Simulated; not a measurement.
**PdIn: transverse stress against strain**

PdIn (CsCl type, Pm-3m, 18.071 Å³/atom at rest, cube axes along x, y and z) under a strain ε along a cube axis (axis z), the other axes held. PBE in a plane-wave DFT program (PAW, default set), 420 eV, 17×17×17 Γ-centred mesh, Fermi-Dirac smearing 0.10 eV; ions are relaxed within the symmetry of each cell. Stress is positive for a compressed cell.

Here s stands for strain and y for stress xx.

| strain (%) | stress xx (GPa) |
|---|---|
| -3.00 | ? |
| -1.50 | 1.61 |
| -1.00 | 1.05 |
| -0.50 | 0.52 |
| 0.00 | 0.00 |
| 0.50 | -0.50 |
| 1.00 | -0.99 |
| 1.50 | -1.45 |

The 7 complete rows are fitted with a straight line, y against s. Means: s 0, y 0.034. About the means, the sum of products is -7.1400 and the sum of squares of s is 7.0000; the slope is their ratio. Least squares gives y = 0.034 - 1.0200·s. Residuals (row less fit): 0.046, -0.004, -0.024, -0.034, -0.024, -0.004, 0.046; standard error 0.036 (degrees of freedom: 5). The slope gives the elastic constant C12 = 102 ± 1.4 GPa.

Q: Estimate the missing y (s = -3.00); what did the run itself give?

A: y = 0.034 - 1.0200 × (-3.0) = 3.094 GPa. The calculation gives 3.37 GPa, 0.276 GPa above the prediction (5.7 % of the range of y in the table). The row lies outside the fitted rows, so this is an extrapolation. From the scatter of the fitted rows alone, a prediction at this place has a standard error of 0.056 GPa, so the miss is 4.9 times that.

One order more, fitted to all 13 runs of the series, follows each within 0.01, so the miss is the next term of a smooth law. In a metal these values are sensitive to mesh and smearing; energies are taken to zero smearing, stresses follow the free energy. Rows are the converged runs of the series near zero and its far end; series whose fitted rows scatter by over a few per cent of the range, as at a crossing or softening among them, aren't shown in this form. Most that stay on the fit to the last digits aren't either.
